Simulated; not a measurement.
A computed series for AlN: alloy series

The reference is AlN in the zinc blende structure (space group F-43m, No. 216; a = 4.403 Å).

The other end (x = 1) is GaN in the zinc blende structure (space group F-43m, No. 216): 11.76 Å³/atom, gap 1.54 eV; this end may not be an ambient phase.

Ga replaces a fraction x of Al; each row is one arrangement (x, atoms in the cell, starting space group or random), fully relaxed.

Calculations: PBE (plane waves to 420 eV, PAW, no spin-orbit coupling).

Candidates:
(a) x(Ga) = 0.75, 8 atoms, R3m
(b) x(Ga) = 0.25, 8 atoms, Amm2
(c) x(Ga) = 0.25, 8 atoms, R3m

Base values:

The band gap comes out as 3.31 eV.

Task: Order them by band gap, lowest first.

Result: (a) x(Ga) = 0.75, 8 atoms, R3m (1.96 eV), (c) x(Ga) = 0.25, 8 atoms, R3m (2.95 eV), (b) x(Ga) = 0.25, 8 atoms, Amm2 (3.14 eV)

Each cell is one ordered arrangement of few atoms, which overstates ordering effects compared with a random alloy. Stability against distortions was not tested. This is not the structure that AlN has at room temperature and ambient pressure. This is not the structure that GaN has at room temperature and ambient pressure.

The program is a first-principles code.
